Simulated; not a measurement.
Base system: TiAl (space group P4/mmm, No. 123; relaxed with 0.1 eV smearing).

```yaml
crystal:
  lattice:
    - [2.76616, 0.00000, 0.00000]
    - [0.00000, 2.76616, 0.00000]
    - [0.00000, 0.00000, 4.00209]
  atoms:
    - { symbol: Ti, position: [0.00000, 0.00000, 0.00000] }
    - { symbol: Al, position: [0.50000, 0.50000, 0.50000] }
```

Cartesian axes are those of the cell as printed.

The values are results of an electronic-structure code, LDA, PAW, cutoff 420 eV, spin-orbit coupling left out, not measurements.

Strains are applied to the cell and any free atomic positions relax; under biaxial strain the out-of-plane vector relaxes too.

One change was made to it. Results:

The pressure (mean of the normal stresses, compression positive) goes from zero to 3.2 GPa.

Task: Which change produced these results?
A. biaxial strain −1.00 %, plane normal [001], relaxed out of plane
B. biaxial strain +3.00 %, plane normal [001], relaxed out of plane
C. biaxial strain −2.50 %, plane normal [001], relaxed out of plane

Result: C, biaxial strain −2.50 %, plane normal [001], relaxed out of plane. For comparison, the pressure in the other runs: biaxial strain +3.00 %, plane normal [001], relaxed out of plane gives -2.8 GPa; biaxial strain −1.00 %, plane normal [001], relaxed out of plane gives 1.2 GPa.

Whether these cells are dynamically stable was not tested. All final runs are without spin polarisation.
